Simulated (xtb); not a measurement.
xtb 6.7.1, GFN2-xTB: Al(OH)3(NH3) (N.[OH][Al]([OH])[OH]), 11 atoms. The geometry is a generated start, not checked to be a minimum at this level.

```yaml
run_flags: --grad
method: GFN2-xTB
"--acc": 1 (default)
"--etemp (K)": 300 (default)
basis_functions: 32
valence_electrons: 32
```

```xyz
11

Al    -0.4019     0.3222     0.3513
O      0.1893     1.7935    -0.1698
H      0.1577     2.7347    -0.1330
O      0.0721    -0.1748     1.8738
H     -0.0778    -0.6869     2.6521
O     -1.8176    -0.2117    -0.3610
H     -2.6272    -0.6839    -0.2728
N      0.9499    -0.6922    -0.8223
H      1.0418    -1.6945    -0.7295
H      1.8347    -0.2459    -0.6186
H      0.6790    -0.4605    -1.7703
```

One run each on 1 thread. Values of broydamp tried: 0.02, 0.05, 0.1, 0.2, 0.4 (default), 0.6, 0.8, 1.

Task: Which value of broydamp needs the fewest SCC iterations, and what happens away from it?

Result: Fewest SCC iterations, within one of each other: 0.4 (default) with 12, 0.6 with 11, 0.8 with 11, 1 with 12. The count rises to 19 at 0.02. All converge to one solution.

```
broydamp       SCC iterations            end
-------------  --------------  -------------
0.02                       19  same solution
0.05                       18  same solution
0.1                        16  same solution
0.2                        14  same solution
0.4 (default)              12  same solution
0.6                        11  same solution
0.8                        11  same solution
1                          12  same solution
```
